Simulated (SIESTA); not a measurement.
# Several settings converged on zinc-blende AlN with one atom displaced (R3m, 2 atoms in the cell)

```
CELL_PARAMETERS angstrom
      0.00000     2.20095     2.20095
      2.20095     0.00000     2.20095
      2.20095     2.20095     0.00000
ATOMIC_POSITIONS crystal
  Al 0.00656 0.00656 0.00656
  N  0.25000 0.25000 0.25000
```

Base method: GGA PBEsol, numerical atomic orbitals DZP, PseudoDojo PBEsol standard norm-conserving potentials (rewritten from UPF to PSML) in SIESTA 5.4.2.

Base settings: XC.functional = GGA; XC.authors = PBEsol; potentials = PseudoDojo PBEsol standard; PAO.BasisSize = DZP; PAO.EnergyShift = 0.01 Ry; MeshCutoff = 400 Ry; kgrid.MonkhorstPack = 4 4 4; OccupationFunction = FD; ElectronicTemperature = 0.05 eV; MaxSCFIterations = 150.

**The cutoff of the real-space grid**

The second cell is the first with its lattice scaled by 0.98.

The k-mesh stays at the base's, so the ladder's end is converged at best in this setting alone.

Only quantities that move along the ladder and can be compared are tabulated; the gap is left out on so coarse a mesh.

| MeshCutoff | free energy less the last step's (meV/atom) | energy of the compressed cell less the first (meV/atom) | pressure (GPa) |
|---|---|---|---|
| 160 Ry (171 Ry used) | -0.92 | 21.61 | -0.64 |
| 240 Ry (246 Ry used) | -0.21 | 21.32 | -0.80 |
| 360 Ry (385 Ry used) | -0.06 | 21.32 | -0.74 |
| 400 Ry (438 Ry used) | -0.05 | 21.31 | -0.76 |
| 540 Ry (555 Ry used) | -0.02 | 21.28 | -0.76 |
| 600 Ry (685 Ry used) | -0.01 | 21.27 | -0.76 |
| 960 Ry (986 Ry used) | 0.00 | 21.27 | -0.77 |

Coarsest MeshCutoff that holds the energy of the compressed cell less the first within 0.2 meV/atom of the last step, with all finer ones: 240 Ry (246 Ry used); the step before is off by 0.33 meV/atom.

Coarsest MeshCutoff that holds the free energy within 0.5 meV/atom of the last step, with all finer ones: 240 Ry (246 Ry used); the step before is off by 0.92 meV/atom.

Coarsest MeshCutoff that holds the pressure within 0.1 GPa of the last step, with all finer ones: 240 Ry (246 Ry used); the step before is off by 0.13 GPa.

**The setting basis size**

Level: DFT, GGA PBEsol, numerical atomic orbitals from SZ to TZP, PseudoDojo PBEsol standard norm-conserving potentials (rewritten from UPF to PSML).

Moved along: PAO.BasisSize.

The second cell is the first with its lattice scaled by 0.98.

The mesh stays at the base's, so the ladder's end is converged at best in this setting alone.

The sets are ordered by size and need not be nested.

Only quantities that move along the ladder and can be compared are tabulated; the gap is left out on so coarse a mesh.

| basis (functions) | energy of the compressed cell less the first (meV/atom) | pressure (GPa) | largest difference of a force vector from the last step's (eV/Å) |
|---|---|---|---|
| SZ (8) | 90.61 | 15.38 | 0.235 |
| DZ (16) | 53.45 | 7.54 | 0.070 |
| SZP (18) | 43.17 | 4.45 | 0.090 |
| DZP (26) | 21.31 | -0.76 | 0.014 |
| TZP (34) | 20.05 | -0.92 | 0.000 |

Coarsest basis (functions) that holds the pressure within 0.5 GPa of the last step, with all finer ones: DZP (26); the step before is off by 5.4 GPa.

Coarsest basis (functions) that holds the forces within 0.02 eV/Å: not settled: the last two steps still differ by 0.014 eV/Å, over half the tolerance, so the ladder does not show it.

Coarsest basis (functions) that holds the energy of the compressed cell less the first within 2 meV/atom: not settled: the last two steps still differ by 1.3 meV/atom, over half the tolerance, so the ladder does not show it.

On the base run: the starting cell has typed, rounded lattice constants, without a prior relaxation at this level. Its lattice was rescaled by up to half a per cent. One atom was moved a little off its site on purpose. Values carry the incompleteness of an atom-centred basis.

Left out of this page: 1 run of the series failed or unconverged; 10 runs of the series outside the window shown, repeating another row's setting, or not comparable.
